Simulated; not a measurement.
# MgS: response to strain

The reference is MgS in the rock salt structure (space group Fm-3m, No. 225; a = 5.1551 Å). Axes: x, y, z lie along the cube axes.

Strains are applied to the cell and any free atomic positions relax; under biaxial strain the out-of-plane vector relaxes too; under stress the whole cell relaxes.

Levels (PAW): PBE-D3(BJ) (420 eV, spin-orbit coupling left out); r2SCAN (500 eV, no SOC); HSE06 (420 eV, spin-orbit coupling left out).

Band gaps by level, all at the geometries relaxed with PBE-D3(BJ):

```tsv
case	PBE-D3(BJ)	r2SCAN	HSE06
base	2.85 eV	3.52 eV	3.87 eV
biaxial strain +0.36 %, plane normal [001], relaxed out of plane	2.81 eV	3.48 eV	3.83 eV
isotropic strain +2.06 %	2.72 eV	3.39 eV	3.72 eV
uniaxial strain ε_xx = +3.71 %	2.63 eV	3.29 eV	3.62 eV
uniaxial stress, 3 GPa tension along z	2.70 eV	3.37 eV	3.71 eV
```

Single points use the geometry relaxed with PBE-D3(BJ). The hybrid gap comes from the SCF mesh plus the semilocal run's edge points and a few special points and is an upper bound. Stability under load was not tested beyond the relaxation. The base started in Pnma and relaxed to Fm-3m at this level.
